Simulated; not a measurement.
zinc blende AlP, (110) cell, strained to Si -2.0% (held in plane at the lattice of Si strained by -2 %): strain -2.65 and -2.73 % in plane, +1.85 % along the normal after relaxing.

```
CELL_PARAMETERS angstrom
      3.79166     0.00000     0.00000
      0.00000     5.35800     0.00000
      0.00000     0.00000     3.96680
ATOMIC_POSITIONS crystal
  Al 0.00000 0.99627 0.00000
  P  0.50000 0.25373 0.00000
  Al 0.50000 0.49627 0.50000
  P  0.00000 0.75373 0.50000
```

Levels used, each named beside its values: PBE (plane waves to 420 eV, PAW); HSE06 (plane waves to 420 eV, PAW). Geometries and values that name no level are of the first. No spin–orbit coupling; PBE gaps are too small against experiment. Its k-point mesh 8×6×8, Fermi–Dirac width 0.01 eV. HSE06 ran on meshes of its own (5×4×5); its edges and gaps are taken over the mesh and over extra points off it, mostly where PBE has its edges.

All levels ran on one geometry.

```tsv
level	mesh	gap (eV)	valence edge over the mean potential (eV)	conduction edge (eV)
PBE	8×6×8	1.21	3.10	4.30
HSE06	5×4×5	[?]	[?]	[?]
```

### Question
Complete the blanks.

### Answer

- HSE06, gap (eV): 1.89
- HSE06, valence edge over the mean potential (eV): 2.62
- HSE06, conduction edge (eV): 4.51
